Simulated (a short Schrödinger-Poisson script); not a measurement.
# Symmetric double-gate stack, ZrO2 on p-type Si(100)

Stack: symmetric double-gate stack, ZrO2 on p-type Si(100), at 300 K.

```
layer  material  thickness (nm)  Na (cm⁻³)
-----  --------  --------------  ---------
1          ZrO2               9          -
2            Si               3       9e17
3          ZrO2               9          -
```

Constants are typed, rounded textbook-type inputs, not results; the design itself was drawn at random and stands for no fabricated device. ZrO2: permittivity 25, conduction-band edge (eV) 1.45, gap (eV) 5.7, electron mass (mₑ) 0.3. Si: permittivity 11.7, conduction-band edge (eV) 0, gap (eV) 1.124, Nv at 300 K (cm⁻³) 3.1e19.

Channel valleys (confinement mass, in-plane density-of-states mass, number): Δ2 0.916, 0.19, 2; Δ4 0.19, 0.417, 4. At the gates, both at one voltage, the conduction-band edge of layer 1 lies 1.93 eV − eVg above the Fermi level of the channel. Gaps are held at their typed values at every temperature. Mesh 0.03 nm at interfaces.

From a short Schrödinger-Poisson script (our own, NumPy): 1D Poisson equation in equilibrium, electrons quantum, Hartree (BenDaniel-Duke, 12 states a valley, the channel's in-plane mass for all, wave functions ending at the dielectric), parabolic valleys, classical holes, full ionisation, no traps, pinning or gate leakage.

```csv
Vg (V),electrons (cm⁻²),C (μF/cm²),Δ2 E0 (meV),Δ2 E1 (meV),Δ4 E0 (meV),Δ4 E1 (meV)
0.2,9.48e6,< 0.003,335.8,472.3,510.0,1169.2
0.3,4.54e8,< 0.003,235.8,372.3,410.1,1069.2
0.4,2.10e10,0.128,136.6,273.1,310.9,970.0
0.5,4.76e11,1.66,54.5,190.3,228.8,887.2
0.6,1.97e12,2.88,13.0,146.7,187.3,843.6
0.7,3.90e12,3.25,-11.1,119.8,163.2,816.7
0.8,5.98e12,3.41,-29.5,98.5,144.9,795.5
0.9,8.14e12,3.50,-45.2,79.9,129.4,777.1
1,1.03e13,3.57,-59.2,63.1,115.5,760.3
1.1,1.26e13,3.64,-71.9,47.6,103.1,745.1
1.2,1.49e13,3.70,-83.3,33.5,91.9,-
```

Subbands count from the Fermi level; a dash marks a level above the dielectric's band edge. The capacitance is that of both gates.
